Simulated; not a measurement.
```xyz
16
Lattice="-0.0040 -4.7533 -4.3349 0.0040 4.7533 -4.3349 5.4423 0.0044 4.3349" Properties=species:S:1:pos:R:3 pbc="T T T"
Ru     1.3474    -0.8046    -3.3072
Ru     5.4325     1.6142     1.0598
Ru     5.4285    -3.1391     1.1076
Ru     4.0836    -0.7621     1.1105
Ru     2.6965     1.5904    -3.2592
Ru     2.6925    -3.1629    -3.2430
Ru     1.3514     3.9487    -3.1951
Ru     4.0836    -0.7621    -3.2779
Ti     2.8027    -1.6625    -1.0837
Ti     1.3393     0.7931    -1.0837
Ru     1.3367     0.8061    -5.4186
Ru     0.0204     3.1652    -5.4186
Ru     4.0904     0.8040    -1.0837
Ru     4.0764    -3.9841    -1.0837
Ru     2.7446     3.1718    -1.0837
Ru     0.0121    -1.5812    -5.4186
```

The mixing enthalpy is taken against the end members in the hexagonal close-packed type, relaxed in the same cell and mesh.

Method: PBE (plane waves to 420 eV, PAW). No spin–orbit coupling; the runs are not spin-polarised. Its k-point mesh 6×6×6, Fermi–Dirac width 0.05 eV.

**Question.** Give the composition and order of this alloy cell, and its volume, bond lengths and mixing enthalpy.

**Answer.** A 16-atom cell of (Ru,Ti) started in the hexagonal close-packed structure, site fractions Ru 0.875, Ti 0.125, short-range order -0.05 among the nearest mixed sites of the first mixed sublattice (0 is random, a negative value favours unlike neighbours), space group Cm at the end.
```
Quantity                                                                                           Value
----------------------------------------------------------  --------------------------------------------
volume per atom                                                                                 14.02 Å³
Ru–Ru bonds (within 1.22 times the sum of covalent radii)   2.703 Å on average, from 2.616 to 2.775 (73)
Ru–Ti bonds (within 1.22 times the sum of covalent radii)                        2.632 Å at the shortest
Ti–Ti bonds (within 1.22 times the sum of covalent radii)    2.859 Å on average, from 2.859 to 2.859 (1)
mixing enthalpy per site of the mixed sublattice                                                -116 meV
departure of the mean lattice parameter from Vegard's line                                        -0.4 %
```
